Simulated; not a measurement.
Pressure series in PbI2

Base system: PbI2 in the CdI2 type structure (space group P-3m1, No. 164; a = 4.559 Å, c = 6.973 Å).

Cell and atoms are relaxed at each pressure.

Levels (PAW): PBE-D3(BJ) (420 eV, spin-orbit coupling left out); r2SCAN+rVV10 (500 eV, scalar-relativistic without spin-orbit coupling).

The base cell above is that of PBE-D3(BJ); each level relaxes its own structures.

```
case               band gap, PBE-D3(BJ)  band gap, r2SCAN+rVV10
-----------------  --------------------  ----------------------
pressure 0.9 GPa                2.08 eV                 2.48 eV
pressure 2.1 GPa                1.98 eV                 2.39 eV
pressure 4.5 GPa                1.86 eV                 2.28 eV
pressure 9 GPa                  0.81 eV                 1.28 eV
pressure 15 GPa                    zero                 0.18 eV
pressure 22.5 GPa                  zero                    zero
pressure 30 GPa                    zero                    zero
```

The two levels differ by at most about 0.48 eV. Near ties aside, they put the cases in the same order.

The mesh was chosen for an insulator and is coarse for the gapless case. From pressure 22.5 GPa on, the axis ratios lie over 15 % from the base's, so the cell there is far from its starting form. Spin-orbit coupling, missing from the scalar runs, can matter with I and Pb. Load acts through the strain it causes; cell and atoms are relaxed under it. No phonon test of stability was made. No other phases were tried under pressure. The final runs are not spin-polarised. A zero or small gap of PbI2 under pressure 15 GPa can be the functional's error rather than a property of the material.
